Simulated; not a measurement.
## BN: thickness series

Consider BN in the zinc blende structure (space group F-43m, No. 216).

```
CELL_PARAMETERS angstrom
      0.00000     1.80256     1.80256
      1.80256     0.00000     1.80256
      1.80256     1.80256     0.00000
ATOMIC_POSITIONS crystal
  N  0.75000 0.75000 0.75000
  B  0.00000 0.00000 0.00000
```

Cartesian axes are those of the cell as printed.

Free-standing slabs (2 atom(s) a layer) normal to [110] with 15 Å of vacuum; in-plane cell held at bulk, atoms relaxed. The single layer relaxes into straight chains of alternating B and N, so it is no longer a cut of the zinc blende structure.

The values are results of PBEsol/PAW, no spin-orbit coupling, earlier PAW set, not measurements.

For the base:

```
Item        Value
--------  -------
Band gap  4.29 eV
```

Question: The aim is a band gap between 0.36 eV and 0.42 eV. Which of these changes reaches it?
A. 5 layers
B. 6 layers
C. 4 layers
D. 3 layers
E. 1 layer

Answer: D, 3 layers. It gives 0.39 eV; 4 layers gives 2.45 eV; 1 layer gives 2.96 eV; 5 layers gives 2.14 eV; 6 layers gives 2.36 eV. Changes not listed may reach it too

Whether these cells are dynamically stable was not tested.
